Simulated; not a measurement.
A geometry from early in the relaxation of a constructed model of the (0001) surface of hcp Re, a pseudomorphic layer of Cu in the host's stacking (bottom of the slab: a bare face, its two planes held).

```yaml
crystal:
  lattice:
    - [2.77572, 0.00000, 0.00000]
    - [-1.38786, 2.40385, 0.00000]
    - [0.00000, 0.00000, 30.00000]
  atoms:
    - { symbol: Re, position: [0.66667, 0.33333, 0.27201] }
    - { symbol: Re, position: [0.33333, 0.66667, 0.34669] }
    - { symbol: Re, position: [0.66667, 0.33333, 0.42138] }
    - { symbol: Re, position: [0.33333, 0.66667, 0.49606] }
    - { symbol: Re, position: [0.66667, 0.33333, 0.57075] }
    - { symbol: Re, position: [0.33333, 0.66667, 0.64543] }
    - { symbol: Cu, position: [0.66667, 0.33333, 0.72799] }
```

Model: 7-atom slab, 13.7 Å thick at the start, 15x15x1 mesh, Fermi-Dirac 0.1 eV, dipole correction, one frame; held to the start's symmetry, so lower structures may exist; no spin, no spin-orbit, no U.

Q: Which of the free atoms feel forces over three tenths of the largest in PBE run with an electronic-structure code, and what are they? Held atoms (counted from 1): 1, 2.

A: 

| atom | Fx (eV/Å) | Fy | Fz |
|---|---|---|---|
| Re5 | 0.00 | 0.00 | 1.13 |
| Cu7 | 0.00 | 0.00 | -0.96 |
| Re3 | 0.00 | 0.00 | 0.40 |
| Re4 | 0.00 | 0.00 | -0.37 |
